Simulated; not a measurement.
Consider SnO₂ in the rutile structure (space group P4_2/mnm, No. 136; a = 4.8276 Å, c = 3.2381 Å). Axes: x, y, z lie along a, b, c of the conventional cell.

The change: tensor shear ε_xz = +2.00 % (engineering shear γ = 0.0400); the atoms relax in the strained cell.

Level of theory: PBE, PAW, cutoff 420 eV, no spin-orbit coupling.

Q: Give the band edges at the high-symmetry points of the new zone, measured from its valence-band maximum.

A: 
| point | valence edge (eV) | conduction edge (eV) |
|---|---|---|
| Γ | 0.00 | 0.67 |
| Z | -0.60 | 3.88 |
| D | -0.86 | 4.27 |
| B | -0.60 | 3.87 |
| A | -1.18 | 5.58 |
| E | -0.75 | 5.84 |
| C₂ | -0.75 | 4.35 |
| Y₂ | -0.65 | 5.75 |

The gap is 0.67 eV, direct at Γ.

Stability against distortions was not tested. Labels are those of the standard path for the cell's own space group.
